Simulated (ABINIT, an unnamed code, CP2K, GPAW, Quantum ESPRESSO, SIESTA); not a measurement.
One structure in several programs: SrAlSi (P-6m2, 3 atoms in the cell)

Relaxation of cell and atoms.

```
CELL_PARAMETERS angstrom
      4.24978     0.00000     0.00000
     -2.12489     3.68042     0.00000
      0.00000     0.00000     4.77950
ATOMIC_POSITIONS crystal
  Sr 0.00000 0.00000 0.00000
  Al 0.66667 0.33333 0.50000
  Si 0.33333 0.66667 0.50000
```

Shared settings, as the unnamed code writes them: kpoints.mp_grid.grid = 6 6 5; scf.occupations.method = gaussian; scf.occupations.width = 0.0073 Ry. Potentials and cutoffs stand in the table.

```csv
code,model,final volume (Å³/atom),cutoff
Quantum ESPRESSO,"PBEsol, PseudoDojo standard norm-conserving (PBESOL) pseudopotentials",24.03,70 Ry
ABINIT,"PBEsol, norm-conserving pseudopotentials (PseudoDojo nc-sr-04 PBEsol standard)",24.03,34 Ha
CP2K,"PBEsol, GPW, DZVP-MOLOPT-SR-GTH basis, GTH-PBE potentials (GTH_POTENTIALS)",24.41,grid 500 Ry
SIESTA,"GGA PBEsol, numerical atomic orbitals DZP, PseudoDojo PBEsol standard norm-conserving potentials (rewritten from UPF to PSML)",26.72,grid 400 Ry
unnamed code,"PBEsol, PAW files made with PBE",24.06,default
GPAW,"PBEsol, GPAW PAW datasets PBEsol (made by gpaw-setup)",24.18,600 eV
```

The spread over the programs that give each value: final volume within 2.69 Å³/atom.

CP2K and SIESTA use small atom-centred bases, whose incompleteness enters pressures, forces and empty levels differently from a plane-wave cutoff. The programs treat the finite-basis stress differently while the cell relaxes: the unnamed code adds an estimate of it, ABINIT smooths its cutoff (ecutsm).

The starting cell comes from a database of computed structures (which also holds hypothetical and non-ambient phases and stackings), without a prior relaxation at this level.

Keys are those of the unnamed code.
